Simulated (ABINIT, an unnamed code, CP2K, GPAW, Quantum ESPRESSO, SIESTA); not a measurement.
# One structure in several programs: CaAlSiH (P1, 4 atoms in the cell)

Self-consistent single point.

```yaml
crystal:
  lattice:
    - [4.14328, 0.00000, 0.00000]
    - [-2.07164, 3.58819, 0.00000]
    - [0.00000, 0.00000, 4.69823]
  atoms:
    - { symbol: Ca, position: [0.99532, 0.99900, 0.99846] }
    - { symbol: Al, position: [0.66927, 0.32922, 0.45868] }
    - { symbol: Si, position: [0.33190, 0.66752, 0.56724] }
    - { symbol: H, position: [0.67017, 0.33760, 0.08232] }
```

All programs got the same cell, k-point mesh and kind of occupations (in the unnamed code's words: kpoints.mp_grid.grid = 8 8 6; scf.occupations.method = fermi_dirac; scf.occupations.width = 0.0015 Ry); potentials, basis and cutoffs are each program's usual ones.

```json
[
 {"code": "CP2K", "model": "PBEsol, GPW, DZVP-MOLOPT-SR-GTH basis, GTH-PBE potentials (GTH_POTENTIALS)", "pressure (GPa)": "-1.09", "largest force (eV/Å)": "0.413", "gap on the mesh (eV)": "0.136", "k-points": "196", "cutoff": "grid 500 Ry"},
 {"code": "SIESTA", "model": "GGA PBEsol, numerical atomic orbitals DZP, PseudoDojo PBEsol standard norm-conserving potentials (rewritten from UPF to PSML)", "pressure (GPa)": "3.63", "largest force (eV/Å)": "0.398", "gap on the mesh (eV)": "0.285", "k-points": "223", "cutoff": "grid 400 Ry"},
 {"code": "GPAW", "model": "PBEsol, GPAW PAW datasets PBEsol (made by gpaw-setup)", "pressure (GPa)": "-1.50", "largest force (eV/Å)": "0.332", "gap on the mesh (eV)": "0.239", "k-points": "196", "cutoff": "800 eV"},
 {"code": "Quantum ESPRESSO", "model": "PBEsol, GBRV 1.5 ultrasoft (PBESOL) pseudopotentials", "pressure (GPa)": "-1.88", "largest force (eV/Å)": "0.330", "gap on the mesh (eV)": "0.229", "k-points": "196", "cutoff": "40 Ry"},
 {"code": "unnamed code", "model": "PBEsol, PAW files made with PBE", "pressure (GPa)": "-1.81", "largest force (eV/Å)": "0.330", "gap on the mesh (eV)": "0.238", "k-points": "196", "cutoff": "30.9 Ry"},
 {"code": "ABINIT", "model": "PBEsol, norm-conserving pseudopotentials (PseudoDojo nc-sr-04 PBEsol standard)", "pressure (GPa)": "-1.85", "largest force (eV/Å)": "0.332", "gap on the mesh (eV)": "0.236", "k-points": "196", "cutoff": "36 Ha"}
]
```

Size of the force on each atom (eV/Å): Sizes of forces hide their directions.

| code | Ca1 | Al2 | Si3 | H4 |
|---|---|---|---|---|
| CP2K | 0.110 | 0.413 | 0.274 | 0.140 |
| SIESTA | 0.239 | 0.365 | 0.398 | 0.131 |
| GPAW | 0.076 | 0.332 | 0.269 | 0.041 |
| Quantum ESPRESSO | 0.075 | 0.330 | 0.267 | 0.043 |
| unnamed code | 0.075 | 0.330 | 0.267 | 0.042 |
| ABINIT | 0.073 | 0.332 | 0.269 | 0.042 |

Gaps are read on the mesh.

The spread over the programs that give each value: pressure within 5.51 GPa; largest force within 0.083 eV/Å; gap on the mesh within 0.149 eV.

The starting cell comes from a database of computed structures (which also holds hypothetical and non-ambient phases and stackings), without a prior relaxation at this level. Its atoms were displaced at random from the sites of space group no. 156.

Task: Why do the programs differ, and what cannot be compared?

Result: Differences of this kind can come from the potentials, where these differ, and from what each basis and cutoff leave unconverged. The zero of total energies and Fermi levels follows the potentials and each program's conventions, so they are not compared here. CP2K and SIESTA use small atom-centred bases, whose incompleteness enters pressures, forces and empty levels differently from a plane-wave cutoff. The unnamed code's pressure is given at a fixed set of plane waves, as the other plane-wave codes print theirs. The unnamed code's smearing width was typed in Ry to four decimals, so it matches the others to a few per cent. The programs reduce the same mesh by symmetry to different extents, which changes the work and not the result. In the pressure, SIESTA (by 5.47) lies more than 1 GPa from the median of the plane-wave programs. In the force vectors, CP2K (by 0.207) and SIESTA (by 0.267) lie more than 0.08 eV/Å from the median of the plane-wave programs.

Left out of this page: FLEUR (stopped by limits of time or memory).

The unnamed code is a program for electronic structure.

Keys are those of the unnamed code.
